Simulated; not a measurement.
A periodic model of molten Hf$_{18}$O$_{35}$H: The frame is taken from the liquid, at a set temperature of 3300 K (mean kinetic temperature of the stretch 3308 K), run with the CHGNet potential and a short-range wall. O atoms were pushed apart under 1.9 Å during the dynamics, to hinder bonds among them. The volume is set by the preparation, not predicted. It is a model cell: composition and starting density were chosen by hand, and all elements were melted together. Formal charges leave 3 electrons over. Levels lie close to the Fermi energy in this frame, and no moments were tried. The stretch lasted under a few ps.

```yaml
crystal:
  lattice:
    - [8.84010, 0.00000, 0.00000]
    - [0.00000, 8.84010, 0.00000]
    - [0.00000, 0.00000, 8.84010]
  atoms:
    - { symbol: Hf, position: [0.65956, 0.33235, 0.24467] }
    - { symbol: Hf, position: [0.69145, 0.18884, 0.80275] }
    - { symbol: Hf, position: [0.30456, 0.23194, 0.30057] }
    - { symbol: Hf, position: [0.09790, 0.55332, 0.35482] }
    - { symbol: Hf, position: [0.88594, 0.98663, 0.27987] }
    - { symbol: Hf, position: [0.28274, 0.54657, 0.01942] }
    - { symbol: Hf, position: [0.31054, 0.16587, 0.87339] }
    - { symbol: Hf, position: [0.32773, 0.90250, 0.22375] }
    - { symbol: Hf, position: [0.97395, 0.31452, 0.04996] }
    - { symbol: Hf, position: [0.72441, 0.66258, 0.37963] }
    - { symbol: Hf, position: [0.94661, 0.00372, 0.65093] }
    - { symbol: Hf, position: [0.57166, 0.00833, 0.46401] }
    - { symbol: Hf, position: [0.62145, 0.51508, 0.94428] }
    - { symbol: Hf, position: [0.05708, 0.38676, 0.67877] }
    - { symbol: Hf, position: [0.46890, 0.53569, 0.64902] }
    - { symbol: Hf, position: [0.97910, 0.79383, 0.94996] }
    - { symbol: Hf, position: [0.65547, 0.88454, 0.92008] }
    - { symbol: Hf, position: [0.31741, 0.81547, 0.72704] }
    - { symbol: O, position: [0.77951, 0.36179, 0.89846] }
    - { symbol: O, position: [0.75916, 0.92332, 0.13309] }
    - { symbol: O, position: [0.89040, 0.71932, 0.27341] }
    - { symbol: O, position: [0.19624, 0.38569, 0.17409] }
    - { symbol: O, position: [0.45684, 0.31565, 0.74560] }
    - { symbol: O, position: [0.28377, 0.66448, 0.28377] }
    - { symbol: O, position: [0.80607, 0.14110, 0.43844] }
    - { symbol: O, position: [0.50248, 0.03279, 0.87132] }
    - { symbol: O, position: [0.98530, 0.58357, 0.55096] }
    - { symbol: O, position: [0.19840, 0.37488, 0.46092] }
    - { symbol: O, position: [0.56750, 0.66776, 0.79506] }
    - { symbol: O, position: [0.15723, 0.15149, 0.70445] }
    - { symbol: O, position: [0.62476, 0.53008, 0.19909] }
    - { symbol: O, position: [0.32825, 0.12940, 0.09709] }
    - { symbol: O, position: [0.92479, 0.87427, 0.48672] }
    - { symbol: O, position: [0.26287, 0.02088, 0.37967] }
    - { symbol: O, position: [0.48032, 0.36220, 0.00117] }
    - { symbol: O, position: [0.30199, 0.60338, 0.79926] }
    - { symbol: O, position: [0.01578, 0.15624, 0.21656] }
    - { symbol: O, position: [0.91166, 0.44411, 0.24390] }
    - { symbol: O, position: [0.10018, 0.87213, 0.15157] }
    - { symbol: O, position: [0.76596, 0.22016, 0.09729] }
    - { symbol: O, position: [0.54649, 0.82708, 0.32239] }
    - { symbol: O, position: [0.41508, 0.96285, 0.60241] }
    - { symbol: O, position: [0.10733, 0.88531, 0.77895] }
    - { symbol: O, position: [0.88263, 0.22766, 0.70267] }
    - { symbol: O, position: [0.60392, 0.43655, 0.50683] }
    - { symbol: O, position: [0.25153, 0.71680, 0.51765] }
    - { symbol: O, position: [0.52370, 0.15675, 0.32089] }
    - { symbol: O, position: [0.41337, 0.75607, 0.00578] }
    - { symbol: O, position: [0.78749, 0.69806, 0.94219] }
    - { symbol: O, position: [0.70762, 0.91306, 0.71442] }
    - { symbol: O, position: [0.08648, 0.60049, 0.08560] }
    - { symbol: O, position: [0.12531, 0.38274, 0.89055] }
    - { symbol: O, position: [0.90676, 0.00623, 0.89262] }
    - { symbol: H, position: [0.06465, 0.07381, 0.14258] }
```

Method: PBE, scalar-relativistic without spin-orbit coupling (plane waves to 420 eV, PAW). Sampling: the zone centre alone; Fermi-Dirac width 0.1 eV; no spin polarisation, though the count of electrons is odd. One k-point is coarse where levels lie close to the Fermi energy, as here: forces can move by some tenths of an eV/Å on a denser mesh.

Question: What static pressure (without the ions' kinetic part) does the frame have on this sampling and cutoff?

Answer: 8.87 GPa

Question: What forces act on the atoms?

Answer: 
```json
[
 {"atom": "Hf1", "Fx": "2.54", "Fy": "-3.77", "Fz": "4.05"},
 {"atom": "Hf2", "Fx": "-3.26", "Fy": "-0.60", "Fz": "-0.18"},
 {"atom": "Hf3", "Fx": "-2.04", "Fy": "1.00", "Fz": "0.94"},
 {"atom": "Hf4", "Fx": "0.72", "Fy": "2.52", "Fz": "-1.87"},
 {"atom": "Hf5", "Fx": "2.36", "Fy": "-2.12", "Fz": "3.26"},
 {"atom": "Hf6", "Fx": "0.29", "Fy": "1.07", "Fz": "2.91"},
 {"atom": "Hf7", "Fx": "1.82", "Fy": "1.75", "Fz": "-1.61"},
 {"atom": "Hf8", "Fx": "-0.84", "Fy": "-7.15", "Fz": "-3.57"},
 {"atom": "Hf9", "Fx": "-0.98", "Fy": "2.82", "Fz": "3.94"},
 {"atom": "Hf10", "Fx": "-0.71", "Fy": "-0.76", "Fz": "-0.25"},
 {"atom": "Hf11", "Fx": "0.99", "Fy": "1.69", "Fz": "1.77"},
 {"atom": "Hf12", "Fx": "2.60", "Fy": "-2.49", "Fz": "2.60"},
 {"atom": "Hf13", "Fx": "2.99", "Fy": "1.96", "Fz": "2.30"},
 {"atom": "Hf14", "Fx": "-0.45", "Fy": "-0.95", "Fz": "-3.43"},
 {"atom": "Hf15", "Fx": "-1.61", "Fy": "-3.11", "Fz": "-2.72"},
 {"atom": "Hf16", "Fx": "3.67", "Fy": "0.57", "Fz": "4.46"},
 {"atom": "Hf17", "Fx": "-1.05", "Fy": "-2.11", "Fz": "3.72"},
 {"atom": "Hf18", "Fx": "-2.28", "Fy": "0.44", "Fz": "-1.66"},
 {"atom": "O19", "Fx": "1.19", "Fy": "4.32", "Fz": "-0.18"},
 {"atom": "O20", "Fx": "-2.99", "Fy": "-0.50", "Fz": "-3.43"},
 {"atom": "O21", "Fx": "0.35", "Fy": "0.12", "Fz": "-0.34"},
 {"atom": "O22", "Fx": "0.38", "Fy": "-1.27", "Fz": "-0.12"},
 {"atom": "O23", "Fx": "0.44", "Fy": "-0.28", "Fz": "-1.03"},
 {"atom": "O24", "Fx": "0.86", "Fy": "0.26", "Fz": "-3.53"},
 {"atom": "O25", "Fx": "-1.87", "Fy": "-1.26", "Fz": "-0.58"},
 {"atom": "O26", "Fx": "-1.72", "Fy": "2.11", "Fz": "0.24"},
 {"atom": "O27", "Fx": "-1.02", "Fy": "-2.86", "Fz": "1.89"},
 {"atom": "O28", "Fx": "-0.10", "Fy": "-0.88", "Fz": "2.27"},
 {"atom": "O29", "Fx": "0.09", "Fy": "1.27", "Fz": "-2.76"},
 {"atom": "O30", "Fx": "-0.30", "Fy": "0.91", "Fz": "-0.26"},
 {"atom": "O31", "Fx": "-0.70", "Fy": "4.76", "Fz": "-1.38"},
 {"atom": "O32", "Fx": "-1.04", "Fy": "-1.91", "Fz": "0.46"},
 {"atom": "O33", "Fx": "-0.52", "Fy": "-0.58", "Fz": "-1.12"},
 {"atom": "O34", "Fx": "-1.01", "Fy": "2.78", "Fz": "1.57"},
 {"atom": "O35", "Fx": "-1.77", "Fy": "-0.48", "Fz": "2.26"},
 {"atom": "O36", "Fx": "-2.01", "Fy": "-2.64", "Fz": "-0.26"},
 {"atom": "O37", "Fx": "3.11", "Fy": "-0.24", "Fz": "-1.96"},
 {"atom": "O38", "Fx": "-1.39", "Fy": "-2.35", "Fz": "-0.32"},
 {"atom": "O39", "Fx": "-0.50", "Fy": "2.49", "Fz": "-1.21"},
 {"atom": "O40", "Fx": "-0.25", "Fy": "-1.71", "Fz": "0.16"},
 {"atom": "O41", "Fx": "0.99", "Fy": "0.49", "Fz": "1.43"},
 {"atom": "O42", "Fx": "0.92", "Fy": "1.26", "Fz": "0.23"},
 {"atom": "O43", "Fx": "0.96", "Fy": "-2.20", "Fz": "-0.50"},
 {"atom": "O44", "Fx": "1.55", "Fy": "0.96", "Fz": "-2.02"},
 {"atom": "O45", "Fx": "1.40", "Fy": "1.19", "Fz": "-2.18"},
 {"atom": "O46", "Fx": "1.77", "Fy": "0.10", "Fz": "5.11"},
 {"atom": "O47", "Fx": "-1.34", "Fy": "2.54", "Fz": "-1.54"},
 {"atom": "O48", "Fx": "0.30", "Fy": "0.76", "Fz": "0.46"},
 {"atom": "O49", "Fx": "0.48", "Fy": "-2.35", "Fz": "0.15"},
 {"atom": "O50", "Fx": "2.05", "Fy": "2.45", "Fz": "-4.23"},
 {"atom": "O51", "Fx": "-2.34", "Fy": "1.75", "Fz": "-3.04"},
 {"atom": "O52", "Fx": "1.06", "Fy": "-0.49", "Fz": "-0.60"},
 {"atom": "O53", "Fx": "-2.13", "Fy": "0.39", "Fz": "0.76"},
 {"atom": "H54", "Fx": "0.34", "Fy": "0.30", "Fz": "0.91"}
]
```
(forces in eV/Å)
